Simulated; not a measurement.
Data:

```
CELL_PARAMETERS angstrom
     -1.93613     4.61990     3.02450
      1.93613    -4.61990     3.02450
      1.93613     4.61990    -3.02450
ATOMIC_POSITIONS crystal
  P  0.88924 0.64226 0.53150
  P  0.38924 0.85774 0.24697
  P  0.61076 0.14226 0.75303
  P  0.11076 0.35774 0.46850
  Si 0.75000 0.75000 0.00000
  Si 0.25000 0.25000 0.00000
```

No spin polarisation.

All numbers come from PBEsol, PAW, 420 eV (no spin-orbit coupling). k-mesh 10×10×10 (Γ-centred); smearing 0.05 eV (Fermi–Dirac).

Task: What electron mass (principal values) does the calculation give?

Result: 0.13, 0.29, 0.79 mₑ (at Γ).

Task: What is the computed band gap?

Result: 0.28 eV.

Masses are band curvatures over ±0.01 Å⁻¹ around the edge. Stability against distortions was not tested. The cell was made from SiS2 by this change: S → P; the result is a hypothetical phase, not in the database extracts checked. SiP2 changed shape or symmetry markedly on relaxing and may have left the parent's structure type. A zero or small gap of SiP2 can be the functional's error rather than a property of the material.
